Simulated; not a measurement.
Reference: BAs (F-43m), PBE with spin-orbit coupling, rigid bands (plane waves, PAW); axes and stresses refer to this cell.

```
AsB
1.0
    0.00000     2.38394     2.38394
    2.38394     0.00000     2.38394
    2.38394     2.38394     0.00000
B As
1 1
Direct
  0.00000   0.00000   0.00000
  0.25000   0.25000   0.25000
```

* **electron conductivity mass**: 0.31 mₑ
* **band gap**: 1.12 eV
* **Seebeck coefficient, n-type 1e19 cm⁻³**: -324 μV/K

| Change | electron conductivity mass | band gap | Seebeck coefficient, n-type 1e19 cm⁻³ |
|---|---|---|---|
| biaxial stress in (001) of -9.6 GPa (compression positive) | ___ | 0.46 eV | ___ |
| biaxial stress in (001) of 3.2 GPa (compression positive) | 0.31 mₑ | 0.99 eV | ___ |
| biaxial stress in (001) of 6.4 GPa (compression positive) | 0.31 mₑ | 0.86 eV | ___ |

Complete the blanks.


- biaxial stress in (001) of -9.6 GPa (compression positive), electron conductivity mass: 0.31 mₑ
- biaxial stress in (001) of -9.6 GPa (compression positive), Seebeck coefficient, n-type 1e19 cm⁻³: -234 μV/K
- biaxial stress in (001) of 3.2 GPa (compression positive), Seebeck coefficient, n-type 1e19 cm⁻³: -290 μV/K
- biaxial stress in (001) of 6.4 GPa (compression positive), Seebeck coefficient, n-type 1e19 cm⁻³: -289 μV/K

Masses are for dilute carriers at 300 K, harmonic means over directions unless an axis is named. Seebeck coefficients are for the stated density at 300 K, with one relaxation time for all states and whether or not that doping can be reached. Stresses and pressures are the targets of the relaxation.  The structure type is held under load, also where the real crystal would transform.
